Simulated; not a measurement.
Take LaAlO3 (space group R-3c, No. 167; a = 5.412 Å, c = 13.193 Å (hexagonal axes)) as the base.

(Cell as relaxed with PBE.)

Levels (PAW, earlier PAW set): PBE (420 eV, without spin-orbit coupling); PBEsol (420 eV, spin-orbit coupling left out).

Each level relaxes its own structure.

```
base                      PBE    PBEsol
-------------------  --------  --------
volume per atom      11.16 Å³  10.79 Å³
lattice parameter a  541.2 pm  535.3 pm
band gap              4.02 eV   3.94 eV
```

It is then changed as follows: an isotropic linear strain of +0.34 %, atoms relaxed at fixed cell.

```csv
quantity,PBE,PBEsol
energy relative to the base (free energy F),+0.6 meV/atom,+0.7 meV/atom
band gap,4.03 eV,3.95 eV
smallest direct gap,4.09 eV,3.99 eV
```

PBE's band gap lies 0.08 eV above PBEsol's; PBE's smallest direct gap lies 0.10 eV above PBEsol's. Neither level is exact; PBEsol is the comparison here, not a measurement.

Whether these cells are dynamically stable was not tested.
